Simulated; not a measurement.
Take Ge in the diamond structure (space group Fd-3m, No. 227) as the base.

```yaml
crystal:
  lattice:
    - [0.00000, 2.83720, 2.83720]
    - [2.83720, 0.00000, 2.83720]
    - [2.83720, 2.83720, 0.00000]
  atoms:
    - { symbol: Ge, position: [0.00000, 0.00000, 0.00000] }
    - { symbol: Ge, position: [0.25000, 0.25000, 0.25000] }
```

Cartesian axes are those of the cell as printed.

Level of theory: Kohn–Sham DFT with the r2SCAN functional, run with PAW and 500 eV plane waves, scalar-relativistic without spin-orbit coupling.

Strains are applied to the cell and any free atomic positions relax.

One change was made to it. Results:

The valence-band top at Γ (three highest levels, from the VBM) becomes 0.00, -0.12, -0.12 eV (base: 0.00, 0.00, 0.00 eV); the shortest interatomic distance shrinks by 0.012 Å to 2.445 Å; the band gap grows by 0.04 eV (0.36 eV → 0.40 eV).

### Question
What was done to the base?
A. uniaxial strain ε_zz = −2.50 %
B. uniaxial strain ε_zz = −0.50 %
C. uniaxial strain ε_zz = −1.50 %

### Answer
C, uniaxial strain ε_zz = −1.50 %. For comparison, the valence-band top at Γ in the other runs: uniaxial strain ε_zz = −0.50 % gives 0.00, -0.04, -0.04 eV; uniaxial strain ε_zz = −2.50 % gives 0.00, -0.20, -0.20 eV.

No phonon test of stability was made.
